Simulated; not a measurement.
## Element substitutions in BN

Start from BN in the h-BN type structure (space group P6_3/mmc, No. 194; a = 2.5006 Å, c = 6.5258 Å).

Each row replaces one element on all its sites; cell and atoms are relaxed.

All numbers come from r2SCAN+rVV10/PAW, without spin polarisation or spin-orbit coupling.

```
case    c/a ratio  volume per atom  band gap
------  ---------  ---------------  --------
base        2.610          8.83 Å³   4.74 eV
N → F       1.464         14.96 Å³         ?
B → Ge          ?         12.58 Å³      zero
B → Ga      1.427         11.10 Å³   1.90 eV
N → P       2.481                ?   0.84 eV
```

Some entries are withheld; estimate them.


- N → F, band gap: 1.86 eV
- B → Ge, c/a ratio: 1.212
- N → P, volume per atom: 17.64 Å³

Swap products start from the parent's structure and keep its symmetry (P6_3/mmc, flat layers) through the relaxation; they are hypothetical in this structure, and stability against buckling or other distortions was not tested.
